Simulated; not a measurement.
# Worked example: self-consistent single point of SnO2 (Cmm2, 6 atoms in the cell) in the unnamed code

Computed with PBE (plane waves, PAW; the unnamed code).

Input:

Unnamed-code input:
```yaml
# SnO2
crystal:
  lattice:
    - [4.725780, 0.000000, 0.000000]
    - [0.000000, 4.725780, 0.000000]
    - [0.000000, 0.000000, 3.180430]
  atoms:
    - { symbol: Sn, position: [0.000000, 0.000000, 0.015721] }
    - { symbol: Sn, position: [0.500000, 0.500000, 0.500000] }
    - { symbol: O, position: [0.307000, 0.307000, 0.000000] }
    - { symbol: O, position: [0.807000, 0.193000, 0.500000] }
    - { symbol: O, position: [0.193000, 0.807000, 0.500000] }
    - { symbol: O, position: [0.693000, 0.693000, 0.000000] }
basis:
  ecutwfc: 420.0
kpoints:
  mp_grid: { grid: [5, 5, 8] }
hamiltonian:
  xc: pbe
  pseudopotentials: { kind: paw }
scf:
  occupations: { method: fermi_dirac, width: 0.01 }
output:
  forces: true
  eigenvalues: true
  stress: true
```

The program printed (abridged):

```
WARN dft: RAYON_NUM_THREADS=1 ignored (pool sized by the plan → 1); use --threads N
Pseudopotentials: kind: paw
Pseudopotential: Sn, paw, valence charge 14
Pseudopotential: O, paw, valence charge 6
Crystal: 6 atoms, lattice volume = 71.029 Å³
Basis set: ecut = 420 eV, 1411 PW (Γ), exchange–correlation on 64×64×48 points (8 copies of the dense FFT grid, shifted against one another)
Bands: 32, of which v1, the nominal top of the filled ones, is band 26 counted from 1 (25 counted from 0)
Symmetry: 4 space group operations
Space group: Cmm2 (ITA 35), of the structure as read, at distance tolerance 4.1e-5 Å
k-points: 45 of 200 (time reversal used)
Initial density: superposition of atomic densities (neutral atoms: chi_scale 0, normalization atom), corrected by the library's trained network
Initial wavefunctions: pseudopotential atomic-orbital guess
Eigensolver: davidson
Functional: x = pbe(κ = 0.804, μ = 0.2195149727645171), c = pbe(β = 0.06672455060314922)
SCF iter   1: F=—  HF=-14317.773287 eV  |F-HF|=—  |Δ(HF+E_count)|=         —  Δρ=1.10e-3  dr2=2.58e-4  ethr=1.77e-3  ⟨swp⟩=6.3  Hψ=6386  notcnv=0
all-band conjugate gradients solve this SCF's bands
preconditioner: auto → Resta (q_TF=auto, 2.590 Å⁻¹)
SCF iter   2: F=—  HF=-14317.774895 eV  |F-HF|=—  |Δ(HF+E_count)|=   1.61e-3  Δρ=5.97e-4  dr2=7.76e-5  ethr=4.97e-7  ⟨swp⟩=2.9  Hψ=3367  notcnv=0  defer=65
SCF iter   3: F=—  HF=-14317.775158 eV  |F-HF|=—  |Δ(HF+E_count)|=   2.63e-4  Δρ=1.86e-4  dr2=1.89e-5  ethr=1.49e-7  ⟨swp⟩=2.6  Hψ=2518  notcnv=0  defer=65
SCF iter   4: F=—  HF=-14317.775164 eV  |F-HF|=—  |Δ(HF+E_count)|=   5.90e-6  Δρ=4.94e-5  dr2=8.21e-7  ethr=3.63e-8  ⟨swp⟩=2.0  Hψ=1918  notcnv=0  defer=65
SCF iter   5: F=—  HF=-14317.775165 eV  |F-HF|=—  |Δ(HF+E_count)|=   9.07e-7  Δρ=1.98e-5  dr2=1.43e-7  ethr=1.58e-9  ⟨swp⟩=2.0  Hψ=2428  notcnv=0  defer=65
SCF iter   6: F=-14317.775165 eV  HF=-14317.775165 eV  |F-HF|=7.46e-9  |Δ(HF+E_count)|=   3.31e-7  Δρ=7.46e-6  dr2=2.92e-8  ethr=1.92e-10  ⟨swp⟩=8.7  Hψ=6172  notcnv=0
SCF 1 converged in 6 iterations: F = -14317.775165 eV  dr2 = 2.92e-8
SCF converged after 6 iterations
Free energy (F): -14317.775165 eV
Harris-Foulkes:  -14317.775165 eV  (|F-HF|=7.46e-9)
Internal energy: -14317.775165 eV  (E = F + TS)
E sigma→0 (E₀):  -14317.775165 eV
Fermi energy:    10.311313 eV
--- Per-component energies (eV) ---
  E_band       = -109.056650
  E_kinetic    = 1086.387853
  E_local      = -2847.617887  (includes V_loc(G=0)·N_el)
  E_nonlocal   = 135.070180
  E_hartree    = 1486.927191
  E_xc         = -1055.217869
  E_vxc        = -564.428465  (∫ρ·V_xc dr)
  E_paw        = -8930.731842  (= ΣΔE_a)
  E_vpaw       = -892.333670  (= ΣTr[D̂ρ^β])
  E_aug_tail   = 0.010025  (compensation charges beyond the density's cutoff)
  E_ewald      = -4192.602816
  E_smearing   = -0.000000  (= −TS)
  E_closure    = 0.000000  (closes the sum)
  Σ components = -14317.775165   (vs F -14317.775165, Δ=0.00e0)
--- Forces (eV/Å), atoms counted from 1 ---
  atom   1  Sn    -0.00000000     0.00000000    -1.12615568
  atom   2  Sn    -0.00000000    -0.00000000     0.01137820
  atom   3  O     -0.20614182    -0.20614182     0.01128347
  atom   4  O     -0.24750173     0.24750173     0.54610340
  atom   5  O      0.24750173    -0.24750173     0.54610340
  atom   6  O      0.20614182     0.20614182     0.01128347
  max |Σ_I F_I| component: 3.73e-6 eV/Å
--- Stress (GPa, compression-positive) ---
       11.791806      -0.213932      -0.000000
       -0.213932      11.791806      -0.000000
       -0.000000      -0.000000      15.191594
  P = ⅓ Tr σ = 12.9251 GPa (129.251 kbar)
  The stress holds the Pulay correction. Without it, at fixed plane waves, as pw.x and ABINIT print it: P = 12.0735 GPa
--- Band table (eV; the first three rows and the last of 45) ---
  k-point 0: bands = ["-11.4976", "-10.7099", "-10.4076", "-10.4075", "-10.3881", "-10.2988", "-10.2548", "-10.1628", "-10.1318", "-10.1315", "-9.3340", "-7.4841", "-7.4725", "-5.6395", "1.5191", "5.5575", "5.5598", "5.6537", "6.5029", "7.5727", [...]
  k-point 1: bands = ["-11.4204", "-10.6096", "-10.5661", "-10.5487", "-10.3786", "-10.3144", "-10.2483", "-10.1633", "-10.1528", "-10.1528", "-9.2573", "-7.2247", "-7.2157", "-5.7608", "1.5004", "5.5308", "5.7044", "5.7071", "6.5941", "6.6060", [...]
  k-point 2: bands = ["-11.2171", "-10.8854", "-10.8713", "-10.4460", "-10.3129", "-10.2991", "-10.2310", "-10.1937", "-10.1936", "-10.1660", "-8.9783", "-6.6599", "-6.6550", "-6.1423", "1.5102", "4.9881", "5.3732", "6.0502", "6.0544", "6.8038", [...]
  k-point 44: bands = ["-11.3328", "-11.2435", "-10.7363", "-10.6012", "-10.2521", "-10.2507", "-10.1820", "-10.1804", "-10.1332", "-10.1300", "-7.6217", "-7.4171", "-5.9945", "-5.8868", "1.6560", "1.8409", "4.6403", "4.6455", "5.9046", "7.1056", [...]
```

The run converged in 6 iterations.

The starting cell has typed, rounded lattice constants, without a prior relaxation at this level. Its lattice was rescaled by up to half a per cent. One atom was moved a little off its site on purpose. With a pressure of about 13 GPa the cell is away from its equilibrium volume at this level. Forces in this geometry exceed 1 eV/Å. The unnamed code's pressure includes its estimate of the finite-basis (Pulay) stress. Without the estimate this run gives 12.07 GPa.
